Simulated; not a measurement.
Here is the system:

```
Sn
1.0
    0.00000     3.28439     3.28439
    3.21542     0.00000     3.28439
    3.21542     3.28439     0.00000
Sn
2
Direct
  0.50000   0.50000   0.50000
  0.75000   0.75000   0.75000
```

No spin polarisation.

Computed with r2SCAN, PAW, 500 eV (no SOC), earlier PAW set. Settings: 12×12×12 k-points, 0.05 eV Fermi–Dirac smearing.

**Question.** Estimate the pressure (mean of the normal stresses, compression positive).

**Answer.** 0.9 GPa.

**Question.** What space group does the calculation give?

**Answer.** I4_1/amd (No. 141).

The cells carry an imposed strain or load. No phonon test of stability was made. The cell was made from Sn in the diamond structure (space group Fd-3m, No. 227) by this change: uniaxial strain ε_xx = −2.10 %.
